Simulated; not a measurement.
Au on the 1x1 (111) surface of fcc Cu, one in a 2x2 cell, energies for each (22.8 Å²). Energies are against an atom of fcc Au, without zero-point or thermal terms; each row is named by its start.

All values below come from PBE (plane waves to 420 eV, PAW).

Set-up: 17 atoms, 6.2 Å thick at the start under the adsorbate (thin: gaps and levels are the slab's own); mesh 6x6x1; 0.1 eV smearing; dipole correction on; 8 atoms held, the rest relaxed; each run with such symmetry as its start has; no spin, no spin-orbit, no U, no dispersion correction.

A negative adsorption energy means that the adsorbate is more stable on the surface than in its reference. Starts that drift may end in the same place. Heights count from the host atoms within 0.3 Å of the top one.

```
starting site                           E_ads (eV)  height (Å)  nearest host atom (Å)  bonded to  Δ work function (eV)  lateral drift (Å)
--------------------------------------  ----------  ----------  ---------------------  ---------  --------------------  -----------------
top Cu                                        0.76        2.04                Cu 2.38         Cu                 -0.10                0.0
hollow Cu-Cu-Cu over Cu at depth 2.1 Å        0.27        2.05                Cu 2.55       3 Cu                 -0.23                0.0
hollow Cu-Cu-Cu over Cu at depth 4.1 Å        0.27        2.05                Cu 2.54       3 Cu                 -0.23                0.0
bridge Cu-Cu (span 2.6 Å)                     0.27        2.05                Cu 2.54       3 Cu                 -0.23                0.7
```
